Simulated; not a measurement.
# BeSe, response to strain

Consider BeSe in the zinc blende structure (space group F-43m, No. 216; a = 5.162 Å).

Strains are applied to the cell and any free atomic positions relax.

Calculations: r2SCAN (plane waves to 500 eV, PAW, no SOC).

```csv
isotropic strain (%),pressure (GPa)
-1.99,5.4
-0.91,?
0,0.0
0.61,-1.4
5.35,-9.2
```

Problem. Fit P = P₀ − Bδ + Cδ² with δ = (1 + ε)³ − 1 to the rows shown and predict the withheld row.

Solution. Least squares on the printed values gives P₀ = 0.0 GPa, B = 82.1 GPa, C = 163 GPa (largest residual 0.0 GPa); this predicts 2.4 GPa, and the run gives 2.3 GPa, in agreement.

Whether these cells are dynamically stable was not tested.

The program is a first-principles code.
